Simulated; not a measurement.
**(GaSb)2/(InSb)8 zinc blende (001) superlattice on GaSb**

A (001) superlattice of 2 double layers of GaSb and 8 of InSb (both in the zinc blende type), in-plane lattice that of GaSb; the cell holds Ga2Sb10In8.

The numbers are results of PBE (plane waves to 420 eV, PAW), not measurements. Scalar-relativistic, without spin–orbit coupling; with elements this heavy it can move edges by tenths of an eV. Its k-point mesh 7×7×1, Fermi–Dirac width 0.01 eV.

- period = 34.40 Å
- in-plane lattice vector = 4.400 Å
- strain of bulk InSb held on this lattice, in plane and along the normal = -6.24 %, then +6.20 %
- PBE gap of the superlattice over the mesh and listed points off it = under 0.05 eV

```yaml
crystal:
  lattice:
    - [4.39963, 0.00000, 0.00000]
    - [0.00000, 4.39963, 0.00000]
    - [0.00000, 0.00000, 34.39970]
  atoms:
    - { symbol: Ga, position: [0.00000, 0.00000, 0.00064] }
    - { symbol: Sb, position: [0.50000, 0.00000, 0.04589] }
    - { symbol: Ga, position: [0.50000, 0.50000, 0.09113] }
    - { symbol: Sb, position: [0.00000, 0.50000, 0.13611] }
    - { symbol: In, position: [0.00000, 0.00000, 0.18767] }
    - { symbol: Sb, position: [0.50000, 0.00000, 0.23886] }
    - { symbol: In, position: [0.50000, 0.50000, 0.29004] }
    - { symbol: Sb, position: [0.00000, 0.50000, 0.34123] }
    - { symbol: In, position: [0.00000, 0.00000, 0.39240] }
    - { symbol: Sb, position: [0.50000, 0.00000, 0.44357] }
    - { symbol: In, position: [0.50000, 0.50000, 0.49473] }
    - { symbol: Sb, position: [0.00000, 0.50000, 0.54589] }
    - { symbol: In, position: [0.00000, 0.00000, 0.59705] }
    - { symbol: Sb, position: [0.50000, 0.00000, 0.64821] }
    - { symbol: In, position: [0.50000, 0.50000, 0.69938] }
    - { symbol: Sb, position: [0.00000, 0.50000, 0.75055] }
    - { symbol: In, position: [0.00000, 0.00000, 0.80173] }
    - { symbol: Sb, position: [0.50000, 0.00000, 0.85291] }
    - { symbol: In, position: [0.50000, 0.50000, 0.90410] }
    - { symbol: Sb, position: [0.00000, 0.50000, 0.95566] }
```
